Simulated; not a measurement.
The reference is TiB$_{2}$ (space group P6/mmm, No. 191; a = 3.0174 Å, c = 3.1851 Å). Axes: x lies along a and z along c of the hexagonal cell.

Structures relaxed with PBEsol (PAW, spin-orbit coupling left out).

Base:

Simulated powder pattern, Mo Kα, λ = 0.71073 Å (kinematic, ideal powder, no thermal factors, no anomalous dispersion; the 14 strongest lines at most, above 2 %, up to 2θ = 40°):

```json
[
 {"2θ (°)": "12.81", "I/Imax (%)": "18", "hkl": "(001)"},
 {"2θ (°)": "15.63", "I/Imax (%)": "54", "hkl": "(100)"},
 {"2θ (°)": "20.26", "I/Imax (%)": "100", "hkl": "(101)"},
 {"2θ (°)": "25.79", "I/Imax (%)": "9.8", "hkl": "(002)"},
 {"2θ (°)": "27.25", "I/Imax (%)": "24", "hkl": "(110)"},
 {"2θ (°)": "30.22", "I/Imax (%)": "9.8", "hkl": "(111)"},
 {"2θ (°)": "30.30", "I/Imax (%)": "14", "hkl": "(102)"},
 {"2θ (°)": "31.56", "I/Imax (%)": "6.2", "hkl": "(200)"},
 {"2θ (°)": "34.19", "I/Imax (%)": "17", "hkl": "(201)"},
 {"2θ (°)": "37.87", "I/Imax (%)": "16", "hkl": "(112)"}
]
```

After one change:

Simulated powder pattern, Mo Kα, λ = 0.71073 Å (kinematic, ideal powder, no thermal factors, no anomalous dispersion; the 18 strongest lines at most, above 2 %, up to 2θ = 40°):

| 2θ (°) | I/Imax (%) |
|---|---|
| 12.81 | 27 |
| 15.75 | 54 |
| 16.08 | 25 |
| 20.35 | 100 |
| 20.62 | 48 |
| 25.79 | 15 |
| 27.25 | 12 |
| 27.85 | 23 |
| 30.22 | 5.0 |
| 30.36 | 15 |
| 30.54 | 7.1 |
| 30.76 | 9.3 |
| 31.80 | 6.1 |
| 32.50 | 2.9 |
| 34.41 | 17 |
| 35.06 | 8.0 |
| 37.87 | 7.9 |
| 38.32 | 15 |

Q: Which change produced these results?
A) uniaxial strain ε_yy = −2.79 %
B) strain tensor (xx, yy, zz, yz, xz, xy) = (+2.08, −2.21, −1.47, +0.24, −1.03, −0.05) %
C) isotropic strain −1.32 %
D) biaxial strain +2.59 %, plane normal [001]

A: A, uniaxial strain ε_yy = −2.79 %. Its volume per atom is 8.14 Å³ against 8.37 Å³, and its space group is Cmmm (No. 65).

Each relaxation kept the symmetry of its starting cell; stability was not tested. No spin polarisation for TiB2.
